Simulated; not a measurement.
Starting geometry of a relaxation of a model of amorphous In24O38Zr, as a machine-learned potential (CHGNet) left it. It is a model cell: composition and starting density were chosen by hand, and all elements were melted together.

```yaml
crystal:
  lattice:
    - [9.61746, 0.00000, 0.00000]
    - [0.00000, 9.61746, 0.00000]
    - [0.00000, 0.00000, 9.61746]
  atoms:
    - { symbol: In, position: [0.45156, 0.35954, 0.56096] }
    - { symbol: In, position: [0.91217, 0.38084, 0.95572] }
    - { symbol: In, position: [0.54471, 0.38811, 0.90537] }
    - { symbol: In, position: [0.97015, 0.05199, 0.79541] }
    - { symbol: In, position: [0.42197, 0.72586, 0.74232] }
    - { symbol: In, position: [0.14094, 0.20196, 0.49525] }
    - { symbol: In, position: [0.28276, 0.17717, 0.84041] }
    - { symbol: In, position: [0.81765, 0.39039, 0.57395] }
    - { symbol: In, position: [0.12460, 0.51629, 0.65322] }
    - { symbol: In, position: [0.14317, 0.86737, 0.54067] }
    - { symbol: In, position: [0.99711, 0.74208, 0.10129] }
    - { symbol: In, position: [0.82872, 0.02964, 0.48780] }
    - { symbol: In, position: [0.59397, 0.00981, 0.80412] }
    - { symbol: In, position: [0.71637, 0.08474, 0.11971] }
    - { symbol: In, position: [0.38808, 0.67833, 0.33311] }
    - { symbol: In, position: [0.07330, 0.12213, 0.13694] }
    - { symbol: In, position: [0.70920, 0.41345, 0.23167] }
    - { symbol: In, position: [0.76659, 0.71048, 0.36432] }
    - { symbol: In, position: [0.48884, 0.99204, 0.43232] }
    - { symbol: In, position: [0.82490, 0.70717, 0.73138] }
    - { symbol: In, position: [0.25308, 0.57058, 0.99149] }
    - { symbol: In, position: [0.09536, 0.49994, 0.30887] }
    - { symbol: In, position: [0.36826, 0.28104, 0.21517] }
    - { symbol: In, position: [0.34505, 0.90803, 0.05144] }
    - { symbol: O, position: [0.06453, 0.21383, 0.91562] }
    - { symbol: O, position: [0.88040, 0.54768, 0.26924] }
    - { symbol: O, position: [0.57357, 0.27300, 0.12847] }
    - { symbol: O, position: [0.36989, 0.80778, 0.53507] }
    - { symbol: O, position: [0.89205, 0.18530, 0.62304] }
    - { symbol: O, position: [0.10763, 0.66188, 0.48656] }
    - { symbol: O, position: [0.14991, 0.28284, 0.26635] }
    - { symbol: O, position: [0.49915, 0.51065, 0.71781] }
    - { symbol: O, position: [0.91878, 0.48832, 0.75529] }
    - { symbol: O, position: [0.68223, 0.05052, 0.33095] }
    - { symbol: O, position: [0.71078, 0.49406, 0.99967] }
    - { symbol: O, position: [0.09853, 0.92461, 0.03437] }
    - { symbol: O, position: [0.77949, 0.08176, 0.90066] }
    - { symbol: O, position: [0.63639, 0.97300, 0.59101] }
    - { symbol: O, position: [0.04599, 0.52587, 0.04222] }
    - { symbol: O, position: [0.43084, 0.69890, 0.99317] }
    - { symbol: O, position: [0.62628, 0.77294, 0.80829] }
    - { symbol: O, position: [0.37392, 0.18070, 0.43176] }
    - { symbol: O, position: [0.64879, 0.35117, 0.44379] }
    - { symbol: O, position: [0.21456, 0.65953, 0.79073] }
    - { symbol: O, position: [0.39242, 0.88443, 0.26851] }
    - { symbol: O, position: [0.34959, 0.46658, 0.36964] }
    - { symbol: O, position: [0.20170, 0.66770, 0.19882] }
    - { symbol: O, position: [0.24744, 0.33172, 0.66329] }
    - { symbol: O, position: [0.16364, 0.05212, 0.66808] }
    - { symbol: O, position: [0.58111, 0.93355, 0.04014] }
    - { symbol: O, position: [0.85013, 0.74332, 0.94007] }
    - { symbol: O, position: [0.76079, 0.61205, 0.55040] }
    - { symbol: O, position: [0.29636, 0.12082, 0.07387] }
    - { symbol: O, position: [0.04244, 0.02199, 0.38867] }
    - { symbol: O, position: [0.87132, 0.24746, 0.14085] }
    - { symbol: O, position: [0.80761, 0.82926, 0.18886] }
    - { symbol: O, position: [0.49838, 0.21842, 0.77052] }
    - { symbol: O, position: [0.59475, 0.63063, 0.23793] }
    - { symbol: O, position: [0.34276, 0.37655, 0.99188] }
    - { symbol: O, position: [0.93184, 0.88200, 0.64657] }
    - { symbol: O, position: [0.02367, 0.39271, 0.49027] }
    - { symbol: O, position: [0.37893, 0.95391, 0.83156] }
    - { symbol: Zr, position: [0.65537, 0.73290, 0.03417] }
```

All values below come from PBE, scalar-relativistic without spin-orbit coupling (plane waves to 420 eV, PAW). Sampling: the zone centre alone; Fermi-Dirac width 0.02 eV; no spin polarisation. The cell is held.

Bonds are counted up to In-In 3.12 Å, In-O 2.74 Å, In-Zr 3.27 Å, O-O 1.58 Å, O-Zr 2.65 Å, Zr-Zr 3.41 Å. Two cations that share two anions don't count as bonded, nor two that share one unless they lie closer than In-In 3.04 Å, In-Zr 3.18 Å, Zr-Zr 3.32 Å.

Task: What does the relaxation do?

Result: The energy falls by 6 meV/atom in 8 steps, and the largest force component goes from 0.48 to 0.013 eV/Å. The calculation finished and met its thresholds. Stress components of up to 2.5 GPa stay. Mean coordination at one set of cut-offs (metal atoms count anions alone where O, N, F or Cl are present): In 5.58 to 5.42, O 3.71 to 3.61, Zr 7.00 to 7.00.

Task: Which 6 atoms move most, and how (Å, apart from the cell's own change and a common shift)?

Result: 
```
atom     dx     dy     dz
----  -----  -----  -----
O26   -0.10  -0.32   0.36
O29   -0.27   0.08  -0.04
In4   -0.11   0.19  -0.17
In16   0.07   0.11  -0.20
O59    0.07   0.16   0.16
O56    0.12  -0.16   0.11
```
